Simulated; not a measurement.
## Carrier properties of ZnS (I-4m2)

Data:

```
ZnS
1.0
    0.00000     2.74204     2.51722
    2.74204     0.00000     2.51722
    2.74204     2.74204     0.00000
Zn S
1 1
Direct
  0.00000   0.00000   0.00000
  0.25000   0.25000   0.25000
```

Computed with PBE with spin-orbit coupling, rigid bands (plane waves, PAW). Condition of this run: uniaxial stress along [001] of 3 GPa (compression positive) (the target of the relaxation). Cell: cell and atoms relaxed with PBEsol, then loaded as said.

The band gap comes out as 2.10 eV. The electron conductivity mass (300 K, dilute) is 0.190 mₑ, the hole conductivity mass (300 K, dilute) is 0.75 (x), 0.75 (y), 0.38 (z) mₑ and the effective density of states N_c (300 K) is 2.0e18 cm⁻³. The effective density of states N_v (300 K) is 1.1e19 cm⁻³ and the density-of-states mass, electrons is 0.185 mₑ. The density-of-states mass, holes comes out as 0.57 mₑ and the Seebeck coefficient, n-type 1e19 cm⁻³, 300 K is -109 μV/K. The Seebeck coefficient, p-type 1e19 cm⁻³, 300 K comes out as 248 μV/K.

Rigid bands; masses and Seebeck coefficients take one relaxation time τ for all states and one kind of carrier; polarons and phonon drag are left out. Geometry: cell and atoms relaxed with PBEsol.
